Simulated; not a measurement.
```yaml
crystal:
  lattice:
    - [4.07765, 0.00000, 0.00000]
    - [0.00000, 5.75065, 0.00000]
    - [0.00000, 0.00000, 12.78061]
  atoms:
    - { symbol: Ge, position: [0.00000, 0.97430, 0.00119] }
    - { symbol: Ge, position: [0.50000, 0.21803, 0.00128] }
    - { symbol: Ge, position: [0.50000, 0.45469, 0.16074] }
    - { symbol: Ge, position: [0.00000, 0.70483, 0.16074] }
    - { symbol: Ge, position: [0.00000, 0.97430, 0.32028] }
    - { symbol: Ge, position: [0.50000, 0.21803, 0.32019] }
    - { symbol: Hg, position: [0.50000, 0.49475, 0.47270] }
    - { symbol: S, position: [0.00000, 0.79557, 0.48450] }
    - { symbol: Hg, position: [0.00000, 0.05634, 0.66074] }
    - { symbol: S, position: [0.50000, 0.31884, 0.66074] }
    - { symbol: Hg, position: [0.50000, 0.49475, 0.84877] }
    - { symbol: S, position: [0.00000, 0.79557, 0.83697] }
```

The numbers are results of PBE (plane waves to 420 eV, PAW), not measurements. Scalar-relativistic, without spin–orbit coupling; with elements this heavy it can move edges by tenths of an eV. Its k-point mesh 8×6×3, Fermi–Dirac width 0.01 eV.

### Question
This cell holds two materials in layers. Name them, and give its gap.

### Answer
A (110) superlattice of 3 layers of Ge and 3 of HgS (both in the zinc blende type), in-plane lattice that of Ge; the cell holds Ge6Hg3S3 (HgS held in this type, which need not be the stable form); the substrate's cell, relaxed on its own mesh, departs from cubic by 0.3 %.
| Property | Value |
|---|---|
| strain of bulk HgS held on this lattice, in plane and along the normal | -3.76 and -4.02 %, then +3.86 % |
| PBE gap of the superlattice over the mesh and listed points off it | closed, bands overlapping by 0.1 eV, a closing that PBE's small gaps can cause |
